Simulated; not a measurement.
**Worked sum: formation energy of AlN (CsCl type, Pm-3m) from the elements**

Subject: the formation energy of AlN (CsCl type, Pm-3m) from the elements. Reaction: Al (fcc) + 1/2 N2 (gas) → AlN (CsCl type). The sign is products less reactants. The value is per atom of the solid.

AlN (CsCl type, Pm-3m), 2 atoms in the cell; this is a structure built by hand that this text hasn't matched to a measured one; metallic (partly filled levels) with PBE. Conventional cell: a = 2.614 Å, b = 2.614 Å, c = 2.614 Å, α = 90.00°, β = 90.00°, γ = 90.00°.

Setting: static, neutral cells (PAW) whose structures rest at the PBE level. The program runs with its default PAW set. Other levels take these structures. The lattices are those relaxed with PBE, so at other levels the solids can be strained, which adds to the spread. A dispersion term (D3(BJ), or D4 for r2SCAN) was computed beside these levels and is taken off wherever the name lacks it.

Total energies of the cells in eV, at zero smearing width. They compare only within one column; the weights balance every element.

| cell | atoms | weight | PBE | PBE+D3(BJ) |
|---|---|---|---|---|
| AlN (CsCl type) | 2 | +2 | -920.80825 | -921.43426 |
| Al (fcc) | 1 | −2 | -537.50370 | -537.84002 |
| N2 (gas) | 2 | −1 | -768.02626 | -768.03814 |

PBE: 2 × (-920.80825) − 2 × (-537.50370) − (-768.02626) = 1.417 eV; dividing by 4 atoms gives 0.35 eV/atom.

PBE+D3(BJ): 2 × (-921.43426) − 2 × (-537.84002) − (-768.03814) = 0.850 eV; dividing by 4 atoms gives 0.21 eV/atom.

What follows from the PBE value: A formula unit of AlN has 2 atoms, so it forms with 0.3543 × 2 = 0.709 eV, or 68.4 kJ/mol at 96.485 kJ/mol per eV.
